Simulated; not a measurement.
# What biaxial strain −0.50 %, plane normal [001], relaxed out of plane does to SnTe

Consider SnTe in the rock salt structure (space group Fm-3m, No. 225; a = 6.4093 Å). Axes: x, y, z lie along the cube axes.

Perturbation: biaxial strain −0.50 %, plane normal [001], relaxed out of plane (Cartesian); in-plane vectors clamped, the third vector and the atoms free.

Calculations: PBE (plane waves to 420 eV, PAW, no spin-orbit coupling). Settings: 13×13×13 k-points, 0.05 eV Fermi–Dirac smearing.

| quantity | base | changed | shift |
|---|---|---|---|
| volume per atom | 32.91 Å³ | 32.59 Å³ | -0.32 Å³ |
| space group | Fm-3m (No. 225) | I4/mmm (No. 139) | – |
| shortest interatomic distance | 3.205 Å | 3.189 Å | -0.016 Å |
| energy relative to the base (free energy F) | 0 meV/atom | +0.6 meV/atom | +0.6 meV/atom |
| pressure (mean of the normal stresses, compression positive) | 0.0 GPa | 0.4 GPa | +0.4 GPa |
| band gap | 0.05 eV | zero | – |
| out-of-plane strain (rough) | – | +0.03 % | – |
| mean in-plane stress (compression positive) (rough) | – | +0.6 GPa | – |

Cost of the whole job for the changed cell (relaxation, final SCF and bands): around 40 core-seconds (rough).

Without a gap, meshes like the base's 13×13×13 leave anisotropic stresses uncertain by several tenths of a GPa, and small strain energies with them. With Te present, leaving out spin-orbit coupling can change the band edges. No phonon test of stability was made. The final runs are not spin-polarised. Gaps under 0.05 eV, about the width of the smearing, are given as zero. The zero or small gap of SnTe can change with the level of theory.

The program is an electronic-structure code.
